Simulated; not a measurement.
For TaSe₂ (P6₃/mmc, No. 194; undistorted form, which takes a superstructure on cooling), PBE (PAW) gives:

| Quantity | Result |
|---|---|
| lattice constant a | 3.471 Å |
| c axis length | 14.313 Å |

**Question.** What does PBE-D4 (PAW) give for the same quantities?

**Answer.** 
- lattice constant a: 3.435 Å (drops by 1.0 %)
- lattice parameter c: 12.574 Å (decreases by 12 %)

Changes are worked out from the printed values.

Unless a cell is named, each level is at its own relaxed cell (PBE 24.90, PBE-D4 21.41 Å³/atom).

Levels without +SOC leave out spin–orbit coupling, which shifts energies and cells of such heavy elements.

The program's density-functional and Hartree–Fock values are scalar-relativistic unless marked +SOC, with PAW data made under PBE.
